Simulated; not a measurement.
Starting geometry of a relaxation of a model of amorphous In24O37Na2, as a machine-learned potential (CHGNet) left it. It is a model cell: composition and starting density were chosen by hand, and all elements were melted together.

```yaml
crystal:
  lattice:
    - [9.62744, 0.00000, 0.00000]
    - [0.00000, 9.62744, 0.00000]
    - [0.00000, 0.00000, 9.62744]
  atoms:
    - { symbol: In, position: [0.16573, 0.29110, 0.42215] }
    - { symbol: In, position: [0.49245, 0.05604, 0.00320] }
    - { symbol: In, position: [0.84624, 0.14800, 0.34378] }
    - { symbol: In, position: [0.11568, 0.85974, 0.09345] }
    - { symbol: In, position: [0.36363, 0.72190, 0.91132] }
    - { symbol: In, position: [0.64123, 0.26770, 0.68216] }
    - { symbol: In, position: [0.74539, 0.73121, 0.98187] }
    - { symbol: In, position: [0.83017, 0.77151, 0.31481] }
    - { symbol: In, position: [0.10369, 0.52275, 0.99480] }
    - { symbol: In, position: [0.11036, 0.21794, 0.09648] }
    - { symbol: In, position: [0.23697, 0.58139, 0.30508] }
    - { symbol: In, position: [0.49507, 0.14243, 0.38983] }
    - { symbol: In, position: [0.40562, 0.88817, 0.61634] }
    - { symbol: In, position: [0.68201, 0.61451, 0.66770] }
    - { symbol: In, position: [0.44604, 0.41053, 0.00656] }
    - { symbol: In, position: [0.22424, 0.10134, 0.80133] }
    - { symbol: In, position: [0.12027, 0.94124, 0.43201] }
    - { symbol: In, position: [0.84982, 0.04865, 0.96915] }
    - { symbol: In, position: [0.97383, 0.30783, 0.69891] }
    - { symbol: In, position: [0.77617, 0.38174, 0.99196] }
    - { symbol: In, position: [0.57876, 0.47765, 0.36346] }
    - { symbol: In, position: [0.32100, 0.48510, 0.64857] }
    - { symbol: In, position: [0.74484, 0.94097, 0.66538] }
    - { symbol: In, position: [0.47741, 0.83038, 0.26185] }
    - { symbol: O, position: [0.38719, 0.95905, 0.82916] }
    - { symbol: O, position: [0.87456, 0.94815, 0.44808] }
    - { symbol: O, position: [0.86364, 0.20749, 0.12631] }
    - { symbol: O, position: [0.13261, 0.72680, 0.92553] }
    - { symbol: O, position: [0.29274, 0.47065, 0.86188] }
    - { symbol: O, position: [0.31859, 0.20459, 0.00453] }
    - { symbol: O, position: [0.43214, 0.64543, 0.37336] }
    - { symbol: O, position: [0.53448, 0.45104, 0.60150] }
    - { symbol: O, position: [0.09015, 0.10953, 0.29580] }
    - { symbol: O, position: [0.88377, 0.56253, 0.05322] }
    - { symbol: O, position: [0.32831, 0.70053, 0.69295] }
    - { symbol: O, position: [0.08492, 0.76167, 0.30171] }
    - { symbol: O, position: [0.60455, 0.80333, 0.57619] }
    - { symbol: O, position: [0.31272, 0.57633, 0.10056] }
    - { symbol: O, position: [0.07548, 0.04315, 0.96016] }
    - { symbol: O, position: [0.34307, 0.87528, 0.09126] }
    - { symbol: O, position: [0.78920, 0.42358, 0.75077] }
    - { symbol: O, position: [0.89477, 0.87562, 0.11286] }
    - { symbol: O, position: [0.01462, 0.33360, 0.91760] }
    - { symbol: O, position: [0.19685, 0.26789, 0.65970] }
    - { symbol: O, position: [0.55613, 0.08143, 0.60391] }
    - { symbol: O, position: [0.66905, 0.94430, 0.91430] }
    - { symbol: O, position: [0.65805, 0.73744, 0.18840] }
    - { symbol: O, position: [0.57024, 0.03790, 0.21293] }
    - { symbol: O, position: [0.16727, 0.95615, 0.63836] }
    - { symbol: O, position: [0.67734, 0.26947, 0.42003] }
    - { symbol: O, position: [0.59607, 0.25662, 0.90815] }
    - { symbol: O, position: [0.37700, 0.32080, 0.36877] }
    - { symbol: O, position: [0.16326, 0.50734, 0.49715] }
    - { symbol: O, position: [0.95408, 0.28517, 0.48182] }
    - { symbol: O, position: [0.83217, 0.75607, 0.76374] }
    - { symbol: O, position: [0.61150, 0.41912, 0.14895] }
    - { symbol: O, position: [0.83797, 0.12578, 0.74511] }
    - { symbol: O, position: [0.57012, 0.61976, 0.88870] }
    - { symbol: O, position: [0.35234, 0.95733, 0.40792] }
    - { symbol: O, position: [0.11201, 0.40544, 0.21258] }
    - { symbol: O, position: [0.76862, 0.59481, 0.43857] }
    - { symbol: Na, position: [0.89836, 0.45825, 0.30301] }
    - { symbol: Na, position: [0.06993, 0.73540, 0.70119] }
```

These are PBE, scalar-relativistic without spin-orbit coupling (plane waves to 420 eV, PAW) values and carry that method's errors. Sampling: the zone centre alone; Fermi-Dirac width 0.02 eV; no spin polarisation. The cell may change its shape at fixed volume.

Cut-offs for bonds: In-In 3.12 Å, In-O 2.76 Å, In-Na 3.39 Å, O-O 1.58 Å, O-Na 2.78 Å, Na-Na 3.65 Å. Two cations that share two anions don't count as bonded, nor two that share one unless they lie closer than In-In 3.04 Å, In-Na 3.30 Å, Na-Na 3.55 Å.

What does the relaxation do?

The energy falls by 17 meV/atom in 33 steps, and the largest force component goes from 0.31 to 0.007 eV/Å. The run converged. Stress components of up to 0.8 GPa stay. Mean coordination at one set of cut-offs (metal atoms count anions alone where O, N, F or Cl are present): In 5.58 to 5.33, O 3.84 to 3.70, Na 4.00 to 4.50.

Which 12 atoms move most, and how (Å, apart from the cell's own change and a common shift)?


| atom | dx | dy | dz |
|---|---|---|---|
| O49 | -1.06 | -0.49 | -0.02 |
| Na62 | 0.65 | 0.66 | 0.63 |
| In16 | -0.50 | -0.82 | -0.24 |
| In23 | 0.84 | -0.14 | -0.09 |
| In22 | 0.43 | 0.57 | -0.37 |
| In8 | -0.63 | 0.43 | 0.17 |
| O44 | -0.33 | -0.64 | 0.04 |
| In13 | 0.56 | 0.31 | 0.04 |
| O30 | 0.14 | -0.02 | 0.57 |
| O37 | 0.48 | 0.30 | -0.14 |
| Na63 | 0.08 | -0.55 | -0.13 |
| In21 | 0.36 | 0.30 | -0.20 |
